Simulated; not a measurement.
The slab is Si(100) surface of dimers buckled in the p(2x2) pattern, one row of 4 dimers, 5 layers, bottom layer H-capped and fixed; cell 7.7 x 15.3 Å; about 6 Å thick over the host's atoms, 24 atoms held; the lower dihydride is canted and the layers over it are shifted sideways by a few tenths of an Å, alike in all states. Computed with PBE-D3(BJ) (plane waves to 420 eV, PAW). Sampling: 2x1x1 k points. The slab states were run without spin polarisation. Results hold for this slab, coverage and mesh. No zero-point or entropy terms are included.

Step: H2O dissociates at its O-H bond, O on Si and H on Si (intradimer). Start, atoms near the reaction:

| atom | x (Å) | y (Å) | z (Å) |
|---|---|---|---|
| Si(5) | 1.054 | 6.538 | 6.419 |
| Si(7) | 4.658 | 6.310 | 6.305 |
| Si(28) | 1.564 | 8.323 | 7.912 |
| Si(30) | 3.885 | 8.278 | 7.335 |
| Si(32) | 1.064 | 10.116 | 6.421 |
| Si(34) | 4.690 | 10.309 | 6.456 |
| O(a0) | 4.543 | 7.806 | 9.170 |
| H(a1) | 3.750 | 7.957 | 9.733 |
| H(a2) | 4.662 | 6.815 | 9.139 |

An image on its path:

| atom | x (Å) | y (Å) | z (Å) |
|---|---|---|---|
| Si(5) | 1.047 | 6.455 | 6.414 |
| Si(7) | 4.688 | 6.295 | 6.374 |
| Si(28) | 1.723 | 8.316 | 7.686 |
| Si(30) | 4.080 | 8.275 | 7.466 |
| Si(32) | 1.046 | 10.189 | 6.417 |
| Si(34) | 4.690 | 10.307 | 6.443 |
| O(a0) | 4.330 | 8.161 | 9.160 |
| H(a1) | 2.405 | 8.214 | 9.100 |
| H(a2) | 4.437 | 7.244 | 9.469 |

Q: Which atoms feel the largest forces, and does the image come before the top or after it?

A: 
```
atom       Fx     Fy  Fz (eV/Å)
------  -----  -----  ---------
H(a1)   -1.58   0.15      -0.28
O(a0)    0.80   0.04      -0.23
Si(30)   0.29  -0.03       0.32
```
The image lies after the top, -0.42 eV over the start.
